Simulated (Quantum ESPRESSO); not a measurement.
# Quantum ESPRESSO run on Hf3Be (I4/mmm, 4 atoms in the cell): self-consistent single point

Method of the run: PBEsol, GBRV 1.5 ultrasoft (PBESOL) pseudopotentials (plane waves; Quantum ESPRESSO).

Input:

```fortran
&CONTROL
  calculation = 'scf'
  prefix = 'scf'
  outdir = './tmp/'
  pseudo_dir = './'
  tprnfor = .true.
  tstress = .true.
/
&SYSTEM
  ibrav = 7
  celldm(1) = 7.9066141054
  celldm(3) = 2.080805449331
  nat = 4
  ntyp = 2
  ecutwfc = 40
  ecutrho = 320
  occupations = 'smearing'
  smearing = 'fd'
  degauss = 0.0099958
/
&ELECTRONS
  conv_thr = 1.0d-10
  mixing_beta = 0.4
/
ATOMIC_SPECIES
Hf   178.4900  hf_pbesol_v1.uspp.F.UPF
Be     9.0122  be_pbesol_v1.4.uspp.F.UPF
ATOMIC_POSITIONS {angstrom}
Hf   -2.0920000000    0.0000000000    2.1765225000
Hf    0.0000000000    2.0920000000    2.1765225000
Hf    0.0000000000    0.0000000000    4.3530450000
Be    0.0000000000    0.0000000000    0.0000000000
K_POINTS {automatic}
9 9 9  0 0 0
```

The program printed (abridged):

```
     G-vector sticks info
     --------------------
     sticks:   dense  smooth     PW     G-vecs:    dense   smooth      PW
     Sum        1837     911    281                49687    17553    3003

     bravais-lattice index     =            7
     lattice parameter (alat)  =       7.9066  a.u.
     unit-cell volume          =     514.2486 (a.u.)^3
     number of atoms/cell      =            4
     number of atomic types    =            2
     number of electrons       =        40.00
     number of Kohn-Sham states=           24
     kinetic-energy cutoff     =      40.0000  Ry
     charge density cutoff     =     320.0000  Ry
     scf convergence threshold =      1.0E-10
     mixing beta               =       0.4000
     number of iterations used =            8  plain     mixing
     Exchange-correlation= SLA  PW   PSX  PSC
                           (   1   4  10   8   0   0   0)

     crystal axes: (cart. coord. in units of alat)
               a(1) = (   0.500000  -0.500000   1.040403 )
               a(2) = (   0.500000   0.500000   1.040403 )
               a(3) = (  -0.500000  -0.500000   1.040403 )

     reciprocal axes: (cart. coord. in units 2 pi/alat)
               b(1) = (  1.000000 -1.000000  0.000000 )
               b(2) = (  0.000000  1.000000  0.480583 )
               b(3) = ( -1.000000  0.000000  0.480583 )

     ./hf_pbesol_v1.uspp.F.UPF
     Pseudo is Ultrasoft + core correction, Zval = 12.0
     Using radial grid of  921 points,  8 beta functions with:
     Q(r) pseudized with  6 coefficients,  rinner =    1.200   1.200   1.200
                                                       1.200   1.200   1.200
                                                       1.200

     ./be_pbesol_v1.4.uspp.F.UPF
     Pseudo is Ultrasoft, Zval =  4.0
     Using radial grid of  769 points,  6 beta functions with:
     Q(r) pseudized with 10 coefficients,  rinner =    1.000   1.000   1.000
                                                       1.000   1.000

     atomic species   valence    mass     pseudopotential
     Hf               12.00   178.49000     Hf( 1.00)
     Be                4.00     9.01220     Be( 1.00)

     16 Sym. Ops., with inversion, found

   Cartesian axes

     site n.     atom                  positions (alat units)
         1        Hf     tau(   1) = (  -0.5000000   0.0000000   0.5202014  )
         2        Hf     tau(   2) = (   0.0000000   0.5000000   0.5202014  )
         3        Hf     tau(   3) = (   0.0000000   0.0000000   1.0404027  )
         4        Be     tau(   4) = (   0.0000000   0.0000000   0.0000000  )

     number of k points=    75  Fermi-Dirac smearing, width (Ry)=  0.0100
                       cart. coord. in units 2pi/alat
        k(    1) = (   0.0000000   0.0000000   0.0000000), wk =   0.0027435
        k(    2) = (  -0.1111111   0.0000000   0.0533981), wk =   0.0219479
        k(    3) = (  -0.2222222   0.0000000   0.1067963), wk =   0.0219479
   [... 72 lines left out ...]

     Dense  grid:    49687 G-vectors     FFT dimensions: (  60,  60,  60)

     Smooth grid:    17553 G-vectors     FFT dimensions: (  45,  45,  45)

     Initial potential from superposition of free atoms

     starting charge      33.9998, renormalised to      40.0000

     negative rho (up, down):  3.847E-01 0.000E+00

     Self-consistent Calculation

     iteration #  1     ecut=    40.00 Ry     beta= 0.40
     Davidson diagonalization with overlap
     ethr =  1.00E-02,  avg # of iterations =  2.0

     negative rho (up, down):  3.484E-01 0.000E+00

     total energy              =    -503.27652085 Ry
     estimated scf accuracy    <       7.17760960 Ry

     iteration #  2     ecut=    40.00 Ry     beta= 0.40
     Davidson diagonalization with overlap
     ethr =  1.00E-02,  avg # of iterations =  2.1

     negative rho (up, down):  3.382E-01 0.000E+00

     total energy              =    -503.60346095 Ry
     estimated scf accuracy    <       1.02287390 Ry

     iteration #  3     ecut=    40.00 Ry     beta= 0.40
     Davidson diagonalization with overlap
     ethr =  2.56E-03,  avg # of iterations =  2.0

     negative rho (up, down):  3.374E-01 0.000E+00

     total energy              =    -503.65758118 Ry
     estimated scf accuracy    <       0.10975697 Ry

   [... 9 blocks of this kind left out ...]

     iteration # 13     ecut=    40.00 Ry     beta= 0.40
     Davidson diagonalization with overlap
     ethr =  3.86E-13,  avg # of iterations =  4.9

     negative rho (up, down):  3.386E-01 0.000E+00

     total energy              =    -503.67852409 Ry
     estimated scf accuracy    <          3.2E-10 Ry

     iteration # 14     ecut=    40.00 Ry     beta= 0.40
     Davidson diagonalization with overlap
     ethr =  3.86E-13,  avg # of iterations =  2.9

     negative rho (up, down):  3.386E-01 0.000E+00

     End of self-consistent calculation

          k = 0.0000 0.0000 0.0000 (  2161 PWs)   bands (ev):

   -85.4652 -48.1150 -48.0066 -47.9616 -17.2181 -17.0676 -17.0676 -16.8274
   -16.8274 -16.6579 -16.3334 -16.3126 -16.3126   5.9530  10.3531  10.7886
    11.9114  12.3408  12.3408  13.3900  14.0832  14.0832  14.9358  16.3536

          k =-0.1111 0.0000 0.0534 (  2163 PWs)   bands (ev):

   -85.4652 -48.1111 -48.0075 -47.9646 -17.2172 -17.0548 -17.0444 -16.8516
   -16.8224 -16.6281 -16.3575 -16.3321 -16.3293   6.1390  10.3847  10.9822
    11.8949  12.0760  12.4566  13.3117  13.9694  14.0697  14.6833  16.6269

   [... 73 blocks of this kind left out ...]

     the Fermi energy is    13.3346 ev

!    total energy              =    -503.67852409 Ry
     estimated scf accuracy    <          1.6E-11 Ry
     smearing contrib. (-TS)   =      -0.01280573 Ry
     internal energy E=F+TS    =    -503.66571837 Ry

     The total energy is F=E-TS. E is the sum of the following terms:
     one-electron contribution =     -79.26113822 Ry
     hartree contribution      =      48.95750387 Ry
     xc contribution           =    -230.77572001 Ry
     ewald contribution        =    -242.58636400 Ry

     convergence has been achieved in  14 iterations

     negative rho (up, down):  3.386E-01 0.000E+00

     Forces acting on atoms (cartesian axes, Ry/au):

     atom    1 type  1   force =     0.00000000    0.00000000    0.00000000
   [... zero for the other atoms too ...]

     Total force =     0.000000     Total SCF correction =     0.000000

     negative rho (up, down):  3.386E-01 0.000E+00
          total   stress  (Ry/bohr**3)                   (kbar)     P=      -41.69
  -0.00030569   0.00000000   0.00000000          -44.97        0.00        0.00
   0.00000000  -0.00030569  -0.00000000            0.00      -44.97       -0.00
   0.00000000  -0.00000000  -0.00023879            0.00       -0.00      -35.13

   JOB DONE.
```

The run converged in 14 iterations.

The starting cell comes from a database of computed structures (which also holds hypothetical and non-ambient phases and stackings), without a prior relaxation at this level. With a pressure of about -4 GPa the cell is away from its equilibrium volume at this level.

Cost on one core of a shared machine: roughly 4 min.
